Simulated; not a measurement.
Consider AlAs in the wurtzite structure (space group P6_3mc, No. 186; a = 4.003 Å, c = 6.581 Å; a model cell, its experimental status unchecked).

Method: PBEsol, PAW, cutoff 420 eV, spin-orbit coupling left out.

One change was made to it. Results:

| quantity | base | after |
|---|---|---|
| band gap | 1.64 eV | 1.02 eV |
| volume per atom | 22.84 Å³ | 13.53 Å³ |

Problem. Which change produced these results?
A) Al → Co
B) Al → B
C) As → P

Solution. B, Al → B. For comparison, the band gap in the other runs: As → P gives 1.83 eV; Al → Co gives zero.

Stability against distortions was not tested. As relaxed here, CoAs is a hypothetical phase, not in the database extracts checked. For BAs and AlP in this form, whether it has been made was not checked. Seeded moments were not kept for Al → Co. The final runs are not spin-polarised. CoAs (to P6_3/mmc) changed shape or symmetry markedly on relaxing and may have left the parent's structure type. This is not the structure that BAs has at room temperature and ambient pressure. This is not the structure that AlAs has at room temperature and ambient pressure. This is not the structure that AlP has at room temperature and ambient pressure.
